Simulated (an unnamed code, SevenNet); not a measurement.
# SiC (model structure, started from the NiAs type, P6₃/mmc, No. 194, 4 atoms in the cell): properties by level of theory

| level (code) | equilibrium lattice constant a (Å) | c axis length (Å) |
|---|---|---|
| SevenNet-0 | 2.848 | 4.698 |
| SevenNet-l3i5 | 2.865 | 4.806 |
| LDA (unnamed code) | 2.833 | … |
| r²SCAN+rVV10 (unnamed code) | … | 4.698 |

What belongs in the gaps?


- LDA (unnamed code), c axis length (Å): 4.704
- r²SCAN+rVV10 (unnamed code), equilibrium lattice constant a (Å): 2.853

Caveats: the cell moved over 20 % in volume from its start (SevenNet-0, SevenNet-l3i5). The unnamed code's density-functional and Hartree–Fock values are scalar-relativistic unless marked +SOC, with PAW data made under PBE.

A model structure was made by putting elements into a prototype or built by hand; it is no filed structure, need not be a known phase, and can be a saddle point held by its symmetry.
